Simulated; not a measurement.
**H on the 1x1 (0001) surface of epsilon TaN (cut with top plane 2 Ta), one in a 1x1 cell, started at the site 'hollow Ta'**

Host crystal: epsilon TaN, a metal or without a clear band gap (PBE).

These are r2SCAN, at the PBE geometry (plane waves to 500 eV, PAW) values and carry that method's errors.

Model: 21-atom slab, 8.7 Å thick at the start under the adsorbate (thin: gaps and levels are the slab's own), 6x6x1 mesh, Fermi-Dirac 0.1 eV, dipole correction, single point; no symmetry held, on the structure that PBE left; no spin, no spin-orbit, no U, no dispersion correction. At the end it is bonded to 2 Ta. In PBE it is, or lies within 0.03 eV of, the lowest of the starts that converged; the order may differ at this level.

```json
{
  "adsorption energy against ½ H2(g) at the same level": "-1.55 eV",
  "work_function_of_the_top_face": "4.58 eV",
  "change_of_the_work_function": "0.057 eV",
  "change_of_the_step_from_the_bottom_to_the_top_vacuum_level_against_the_clean_slab": "0.056 eV",
  "height of the binding atom over the mean of the host atoms within 0.3 Å of the top one": "1.216 Å",
  "nearest_host_atoms_of_the_binding_atom": "Ta at 1.93 Å, Ta at 1.93 Å, N at 2.67 Å",
  "caution": "the clean host was not checked against rearrangement in a larger or rattled cell",
  "note": "in the relaxation the adsorbate left its starting site by 1.4 Å",
  "cost": "about 4 core-minutes (a rough figure)"
}
```

A negative adsorption energy means that the adsorbate is more stable on the surface than in its reference.
